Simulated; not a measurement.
## Cu3N (space group Pm-3m, No. 221)

Space group Pm-3m (No. 221); a = 3.7872 Å, b = 3.7872 Å, c = 3.7872 Å, α = 90.00°, β = 90.00°, γ = 90.00°

| atom | site | symmetry | x | y | z |
|---|---|---|---|---|---|
| N | 1a | m-3m | 0.0000 | 0.0000 | 0.0000 |
| Cu | 3d | 4/mm.m | 0.0000 | 0.0000 | 0.5000 |

Calculations: Kohn–Sham DFT with the r2SCAN functional, run with PAW and 500 eV plane waves, scalar-relativistic without spin-orbit coupling. k-mesh 9×9×9 (Γ-centred); smearing 0.05 eV (Fermi–Dirac).

* **Volume per atom**: 13.58 Å³
* **Density**: 6.26 g/cm³
* **Band gap**: 0.23 eV, indirect, R → M
* **Hole mass (degenerate bands, along [100])**: 0.13, 0.13, 2.0 mₑ
* **Lowest conduction-band minima above the VBM**: M along ⟨110⟩ 0.23 eV; Γ 1.21 eV
* **Total energy**: -5069.394 eV/atom (σ→0; compares only within this code and set-up)

Masses are band curvatures over ±0.01 Å⁻¹ around the edge. Stability against distortions was not tested. The final runs are not spin-polarised. A zero or small gap of Cu3N can be the functional's error rather than a property of the material.
